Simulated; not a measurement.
A 48-atom cell of P on the S site in monolayer 1T ZrS2, charge 0, off equilibrium (a step of a relaxation). All values below come from PBE, PAW (plane waves to 420 eV). 3×3×1 Γ-centred k-points, spin-polarised from a moment of 1 μB. The relaxation began from host sites, with small random moves.

```
48
Lattice="14.742 0.000 0.000 -7.371 12.767 0.000 0.000 0.000 20.000" Properties=species:S:1:pos:R:3 pbc="T T T"
Zr    -0.011    -0.018    10.056
P      0.049     2.093    11.447
S      1.837     1.035     8.604
Zr    -1.835     3.136    10.022
S     -1.803     5.351    11.479
S      0.034     4.219     8.518
Zr    -3.681     6.389    10.005
S     -3.677     8.509    11.448
S     -1.836     7.452     8.549
Zr    -5.519     9.577     9.999
S     -5.538    11.692    11.506
S     -3.677    10.641     8.554
Zr     3.693    -0.003     9.996
S      3.727     2.108    11.487
S      5.536     1.059     8.551
Zr     1.877     3.221     9.960
S      1.864     5.364    11.414
S      3.682     4.255     8.560
Zr    -0.008     6.381     9.996
S      0.003     8.503    11.447
S      1.844     7.456     8.552
Zr    -1.847     9.583    10.000
S     -1.845    11.703    11.439
S      0.003    10.647     8.549
Zr     7.373    -0.004     9.992
S      7.363     2.131    11.451
S      9.213     1.057     8.558
Zr     5.533     3.198     9.995
S      5.523     5.324    11.442
S      7.376     4.249     8.549
Zr     3.693     6.385    10.005
S      3.679     8.506    11.448
S      5.520     7.447     8.550
Zr     1.847     9.572     9.993
S      1.837    11.700    11.442
S      3.688    10.646     8.546
Zr    11.060    -0.008     9.997
S     11.049     2.183    11.471
S     12.844     1.083     8.567
Zr     9.214     3.199     9.994
S      9.206     5.322    11.450
S     11.062     4.262     8.549
Zr     7.364     6.388     9.998
S      7.379     8.507    11.449
S      9.219     7.440     8.552
Zr     5.520     9.573    10.002
S      5.485    11.730    11.416
S      7.370    10.632     8.557
```

Problem. Which atoms (counted from 1) feel the largest forces, and how much energy is released by the end of this relaxation?

Solution. 
| atom | Fx | Fy | Fz | size (eV/Å) |
|---|---|---|---|---|
| Zr4 | -0.05 | 0.61 | -0.06 | 0.61 |
| S47 | 0.05 | -0.32 | 0.49 | 0.59 |
Relaxation lowers the energy by 0.17 eV.
